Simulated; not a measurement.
System: zinc-blende MgSe (model structure). Method: HSE06 (PAW).

Settings: plane-wave cutoff 500 eV, 6×6×6 k mesh, gaussian smearing 0.02 eV, scalar-relativistic PAW data made under PBE.

Cell (relaxed at this level):

```xyz
2
Lattice="0.0000 2.9767 2.9767 2.9767 0.0000 2.9767 2.9767 2.9767 0.0000" Properties=species:S:1:pos:R:3 pbc="T T T"
Mg     0.0000     0.0000     0.0000
Se     1.4884     1.4884     1.4884
```

Question: Give the computed band gap.

Answer: 
- band gap: 3.60 eV (on the SCF k mesh)

Note: the relaxation could raise the start's symmetry but not lower it, so the cell can be a saddle point.

Spin–orbit coupling is not included.

Computing time: very roughly 3 core-minutes.

A model structure was made by putting elements into a prototype or built by hand; it is no filed structure, need not be a known phase, and can be a saddle point held by its symmetry.
